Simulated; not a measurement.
System: BaAl4 (I4/mmm, No. 139). Method: r²SCAN (PAW).

Run with plane-wave cutoff 560 eV, 18×18×18 k mesh, Fermi–Dirac smearing 0.05 eV, scalar-relativistic PAW data made under PBE.

Shape and atoms are relaxed at each volume.

Pressure at four volumes; x = ln(V/23.625 Å³). One pressure is withheld.

```csv
V (Å³/atom),x,P (GPa)
22.680,-0.0408,2.42
23.625,0.0000,0.01
24.097,0.0198,-1.03
24.570,0.0392,?
```

Question: Pass a parabola P(x) through the three rows shown, estimate the bulk modulus and its pressure derivative near zero pressure, and predict the withheld pressure.

Answer: Slopes between the rows: (0.01 − (2.42))/(0.0000 − (-0.0408)) = -59.07 and (-1.03 − (0.01))/(0.0198 − (0.0000)) = -52.53 GPa. Their difference over the span 0.0606 is c = 6.54/0.0606 = 107.9 GPa, so P(x) = 2.42 + (-59.07)(x − (-0.0408)) + 107.9 (x − (-0.0408))(x − (0.0000)). At the middle row B = −dP/dx = −[-59.07 + 107.9 × 0.0408] = 54.7 GPa, and B′ = dB/dP = 2c/B = 3.9. At x = 0.0392 the parabola gives -1.97 GPa; the run gives -1.96 GPa. The Birch–Murnaghan fit to the energies at all volumes has B0 = 54.4 GPa and B′ = 4.1.

Spin–orbit coupling is not included.

The program is a first-principles code.
